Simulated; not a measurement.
Li2O (antifluorite), {111} plane, cut in the gap of 0.67 Å between Li and O layers, slip along 1/2<110>. One fault in a tilted cell, atoms relaxed along the normal alone, height held. The relaxation kept the symmetry of its start, so a lower minimum of less symmetry isn't excluded. Γ-centred 9×9×2 mesh, Fermi-Dirac smearing of 0.05 eV. On the geometry relaxed with PBE (plane waves, PAW), PBE's highest fault energy of the shifts 1/6, 1/3, 1/2 and 2/3 is 3.11 J/m². No spin-orbit coupling.

Task: What does r2SCAN give on the same geometry, and which way does PBE differ? What does the single point cost against one with a GGA (PBEsol)?

Result: 3.20 J/m²: PBE lies below it by 3 %. The others differ from it by -10 % (LDA), -5 % (PBEsol). A single point costs roughly 2 times PBEsol's, part of which is the higher plane-wave cutoff (500 eV against 420 eV). r2SCAN is a yardstick, not the exact value, and runs at PBE's lattice, where the bulk stands at -6.9 GPa in LDA, -2.4 GPa in PBEsol, -2.8 GPa in r2SCAN.
